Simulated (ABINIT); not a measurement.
**ABINIT run on SnF3 (Fm-3m, 8 atoms in the cell): self-consistent single point**

Method of the run: PBEsol, norm-conserving pseudopotentials (PseudoDojo nc-sr-04 PBEsol standard) (plane waves; ABINIT).

The input file:

```
# SnF3, PseudoDojo nc-sr-04 PBEsol standard
pp_dirpath "./"
pseudos "Sn.upf, F.upf"
acell 6.0987167918 6.0987167918 6.0987167918 Angstrom
rprim
         0.0000000000    0.7071067812    0.7071067812
         0.7071067812    0.0000000000    0.7071067812
         0.7071067812    0.7071067812    0.0000000000
natom 8
ntypat 2
znucl 50 9
typat 1 1 2 2 2 2 2 2
xcart
         4.3124440000    4.3124440000    4.3124440000
         0.0000000000    0.0000000000    0.0000000000
         4.3124440000    6.2805571927    4.3124440000
         4.3124440000    2.3443308073    4.3124440000
         2.3443308073    4.3124440000    4.3124440000
         6.2805571927    4.3124440000    4.3124440000
         4.3124440000    4.3124440000    6.2805571927
         4.3124440000    4.3124440000    2.3443308073
      Angstrom
ecut 84 Ry
ixc -116133
occopt 3
tsmear 0.00183747
nband 45
kptopt 1
ngkpt 6 6 6
nshiftk 1
shiftk 0 0 0
nstep 100
tolvrs 1.0e-10
prtwf 0
prtden 0
prtvol 1
enunit 2
```

The program printed (abridged):

```
 Symmetries : space group Fm -3 m (#225); Bravais cF (face-center cubic)

 -outvars: echo values of preprocessed input variables --------
            acell      1.1524904499E+01  1.1524904499E+01  1.1524904499E+01 Bohr
             ecut      4.20000000E+01 Hartree
           enunit           2
              ixc     -116133
         kptrlatt        6    0    0      0    6    0      0    0    6
          kptrlen      6.91494270E+01
            natom           8
            nband          45
            ngfft          72      72      72
             nkpt          16
            nstep         100
             nsym          48
           ntypat           2
           occopt           3
            rprim      0.0000000000E+00  7.0710678120E-01  7.0710678120E-01
                       7.0710678120E-01  0.0000000000E+00  7.0710678120E-01
                       7.0710678120E-01  7.0710678120E-01  0.0000000000E+00
          spgroup         225
           tolvrs      1.00000000E-10
           tsmear      1.83747000E-03 Hartree
            typat      1  1  2  2  2  2  2  2
             xred      4.9999999999E-01  4.9999999999E-01  4.9999999999E-01
                      -1.1604536776E-11 -1.1604536776E-11 -1.1604536776E-11
                       7.2818999998E-01  2.7181000000E-01  7.2818999998E-01
                       2.7181000000E-01  7.2818999998E-01  2.7181000000E-01
                       7.2818999998E-01  2.7181000000E-01  2.7181000000E-01
                       2.7181000000E-01  7.2818999998E-01  7.2818999998E-01
                       7.2818999998E-01  7.2818999998E-01  2.7181000000E-01
                       2.7181000000E-01  2.7181000000E-01  7.2818999998E-01
            znucl       50.00000    9.00000

== DATASET  1 ==================================================================

 Real(R)+Recip(G) space primitive vectors, cartesian coordinates (Bohr,Bohr^-1):
 R(1)=  0.0000000  8.1493381  8.1493381  G(1)= -0.0613547  0.0613547  0.0613547
 R(2)=  8.1493381  0.0000000  8.1493381  G(2)=  0.0613547 -0.0613547  0.0613547
 R(3)=  8.1493381  8.1493381  0.0000000  G(3)=  0.0613547  0.0613547 -0.0613547
 Unit cell volume ucvol=  1.0824230E+03 bohr^3
 Angles (23,13,12)=  6.00000000E+01  6.00000000E+01  6.00000000E+01 degrees

 getcut: wavevector=  0.0000  0.0000  0.0000  ngfft=  72  72  72
         ecut(hartree)=     42.000   => boxcut(ratio)=   2.14144

12 -116133 3 -1 1630                          pspcod,pspxc,lmax,lloc,mmax
     nproj     2     2     2     2

12 -116133 2 -1 832                           pspcod,pspxc,lmax,lloc,mmax
     nproj     2     2     1     0

   9.75526700E+03                                ecore*ucvol(ha*bohr**3)

_setup2: Arith. and geom. avg. npw (full set) are   14074.903   14074.890

--- !BeginCycle
solver: {iscf: 7, nstep: 100, nline: 4, wfoptalg: 0, }
tolerances: {tolvrs: 1.00E-10, }
...

     iter   Etot(hartree)      deltaE(h)  residm     vres2
 ETOT  1  -303.53781447694    -3.035E+02 2.483E-01 1.088E+03
 ETOT  2  -304.69466422635    -1.157E+00 1.646E-02 7.700E+02
 ETOT  3  -304.85549306189    -1.608E-01 7.858E-03 8.081E+01
 ETOT  4  -304.86043258551    -4.940E-03 3.168E-03 3.867E+01
 ETOT  5  -304.86211731127    -1.685E-03 1.823E-03 5.806E+00
 ETOT  6  -304.86232880511    -2.115E-04 2.559E-03 6.199E-01
   [... 3 lines left out ...]
 ETOT 10  -304.86233976552    -7.468E-09 9.337E-04 2.153E-06
 ETOT 11  -304.86233976562    -9.339E-11 2.936E-04 3.518E-07
 ETOT 12  -304.86233976565    -3.217E-11 6.222E-04 1.952E-08
 ETOT 13  -304.86233976565    -5.116E-12 1.603E-04 7.897E-10
 ETOT 14  -304.86233976564     1.199E-11 3.301E-04 1.958E-11

 At SCF step   14       vres2   =  1.96E-11 < tolvrs=  1.00E-10 =>converged.

 Cartesian components of stress tensor (hartree/bohr^3)
  sigma(1 1)= -6.80742930E-05  sigma(3 2)=  0.00000000E+00
  sigma(2 2)= -6.80742930E-05  sigma(3 1)=  0.00000000E+00
  sigma(3 3)= -6.80742930E-05  sigma(2 1)=  0.00000000E+00

 ----iterations are completed or convergence reached----

 reduced coordinates (array xred) for    8 atoms
       0.499999999988      0.499999999988      0.499999999988
      -0.000000000012     -0.000000000012     -0.000000000012
       0.728189999981      0.271809999996      0.728189999981
       0.271809999996      0.728189999981      0.271809999996
       0.728189999981      0.271809999996      0.271809999996
       0.271809999996      0.728189999981      0.728189999981
       0.728189999981      0.728189999981      0.271809999996
       0.271809999996      0.271809999996      0.728189999981
 cartesian forces (eV/Angstrom) at end:
    1      0.00000000000000    -0.00000000000000    -0.00000000000000
    2      0.00000000000000    -0.00000000000000    -0.00000000000000
    3     -0.00000000000000     0.32485889352746     0.00000000000000
    4      0.00000000000000    -0.32485889352746    -0.00000000000000
    5     -0.32485889352746     0.00000000000000    -0.00000000000000
    6      0.32485889352746    -0.00000000000000    -0.00000000000000
    7      0.00000000000000    -0.00000000000000     0.32485889352746
    8      0.00000000000000    -0.00000000000000    -0.32485889352746
 frms,max,avg= 1.6242945E-01 3.2485889E-01   0.000E+00  0.000E+00  0.000E+00 e/A
 length scales= 11.524904498533 11.524904498533 11.524904498533 bohr
              =  6.098716791800  6.098716791800  6.098716791800 angstroms
 Fermi (or HOMO) energy (hartree) =  -0.01520   Average Vxc (hartree)=  -0.28667
 Eigenvalues (hartree) for nkpt=  16  k points:
 kpt#   1, nband= 45, wtk=  0.00463, kpt=  0.0000  0.0000  0.0000 (reduced coord)
  -0.92018   -0.92018   -0.90836   -0.88678   -0.88678   -0.88678   -0.81947   -0.81947
  -0.81947   -0.80426   -0.80426   -0.79665   -0.79665   -0.79665   -0.76947   -0.76947
  -0.39816   -0.28927   -0.28927   -0.28927   -0.21213   -0.21213   -0.21213   -0.20051
  -0.20051   -0.18738   -0.18738   -0.18738   -0.18236   -0.18236   -0.18236   -0.16371
  -0.16371   -0.16371   -0.15531    0.12157    0.12768    0.12768    0.12768    0.19508
   0.26979    0.31094    0.31101    0.31217    0.32676
      occupation numbers for kpt#   1
   2.00000    2.00000    2.00000    2.00000    2.00000    2.00000    2.00000    2.00000
   2.00000    2.00000    2.00000    2.00000    2.00000    2.00000    2.00000    2.00000
   2.00000    2.00000    2.00000    2.00000    2.00000    2.00000    2.00000    2.00000
   2.00000    2.00000    2.00000    2.00000    2.00000    2.00000    2.00000    2.00000
   2.00000    2.00000    2.00000    0.00000    0.00000    0.00000    0.00000    0.00000
   0.00000    0.00000    0.00000    0.00000    0.00000
 prteigrs : prtvol=0 or 1, do not print more k-points.

 Fermi (or HOMO) energy (eV) =  -0.41354   Average Vxc (eV)=  -7.80082
 Eigenvalues (   eV  ) for nkpt=  16  k points:
 kpt#   1, nband= 45, wtk=  0.00463, kpt=  0.0000  0.0000  0.0000 (reduced coord)
 -25.03943  -25.03943  -24.71771  -24.13053  -24.13053  -24.13053  -22.29895  -22.29895
 -22.29895  -21.88495  -21.88495  -21.67783  -21.67783  -21.67783  -20.93828  -20.93828
 -10.83449   -7.87146   -7.87146   -7.87146   -5.77222   -5.77222   -5.77222   -5.45622
  -5.45622   -5.09876   -5.09876   -5.09876   -4.96230   -4.96230   -4.96230   -4.45481
  -4.45481   -4.45481   -4.22612    3.30811    3.47428    3.47428    3.47428    5.30847
   7.34149    8.46110    8.46310    8.49466    8.89167
 prteigrs : prtvol=0 or 1, do not print more k-points.

--- !EnergyTerms
comment             : Components of total free energy in Hartree
kinetic             :  1.91590514267839E+02
hartree             :  1.21416428917232E+02
xc                  : -7.63073642947586E+01
Ewald energy        : -1.43250713450802E+02
psp_core            :  9.01243514760163E+00
local_psp           : -3.12615000878938E+02
non_local_psp       : -9.47086394738163E+01
internal            : -3.04862339765642E+02
'-kT*entropy'       :  2.91671855766563E-15
total_energy        : -3.04862339765642E+02
total_energy_eV     : -8.29572615182063E+03
band_energy         : -3.49157668137405E+01
...

-Cartesian components of stress tensor (GPa)         [Pressure=  2.0028E+00 GPa]
- sigma(1 1)= -2.00281451E+00  sigma(3 2)=  0.00000000E+00
- sigma(2 2)= -2.00281451E+00  sigma(3 1)=  0.00000000E+00
- sigma(3 3)= -2.00281451E+00  sigma(2 1)=  0.00000000E+00

 Calculation completed.
```

The run converged in 14 iterations.

The starting cell comes from a database of computed structures (which also holds hypothetical and non-ambient phases and stackings), without a prior relaxation at this level. Its lattice was rescaled by a random factor within 2.5 % of one.

Cost on one core of a shared machine: roughly 10 min.
